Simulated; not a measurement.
## Response to strain in SnO2

Base system: SnO2 in the rutile structure (space group P4_2/mnm, No. 136; a = 4.828 Å, c = 3.238 Å). Axes: x, y, z lie along a, b, c of the conventional cell.

Strains are applied to the cell and any free atomic positions relax.

Level of theory: DFT with PBE, PAW potentials and a 420 eV plane-wave cutoff, without spin-orbit coupling.

Notes on the quantities. energy relative to the base: free energy F; pressure: mean of the normal stresses, compression positive.

| change | energy relative to the base | electron mass | band gap | volume per atom | pressure |
|---|---|---|---|---|---|
| base | 0 meV/atom | 0.16 mₑ along c, 0.17 mₑ across (at Γ) | 0.68 eV | 12.58 Å³ | 0.00 GPa |
| uniaxial strain ε_xx = +0.60 % | +0.3 meV/atom | 0.15 mₑ along z, 0.17 mₑ across (at Γ) | 0.63 eV | 12.65 Å³ | -0.94 GPa |
| uniaxial strain ε_xx = +1.20 % | +1.2 meV/atom | 0.15 mₑ along z, 0.16 mₑ across (at Γ) | 0.58 eV | 12.73 Å³ | -1.83 GPa |
| uniaxial strain ε_xx = +1.80 % | +2.6 meV/atom | 0.15 mₑ along z, 0.16 mₑ across (at Γ) | 0.54 eV | 12.80 Å³ | -2.70 GPa |
| uniaxial strain ε_xx = +2.40 % | ? | 0.15 mₑ along z, 0.16 mₑ across (at Γ) | ? | 12.88 Å³ | ? |
| uniaxial strain ε_xx = +3.00 % | +7.1 meV/atom | 0.16 mₑ along x, 0.16 mₑ along y, 0.15 mₑ along z (at Γ) | 0.47 eV | 12.96 Å³ | -4.32 GPa |

Q: What belongs in the blanks?

A: 
- uniaxial strain ε_xx = +2.40 %, energy relative to the base: +4.6 meV/atom
- uniaxial strain ε_xx = +2.40 %, band gap: 0.50 eV
- uniaxial strain ε_xx = +2.40 %, pressure: -3.53 GPa

Effective masses come from finite differences of ±0.01 Å⁻¹. No phonon test of stability was made.
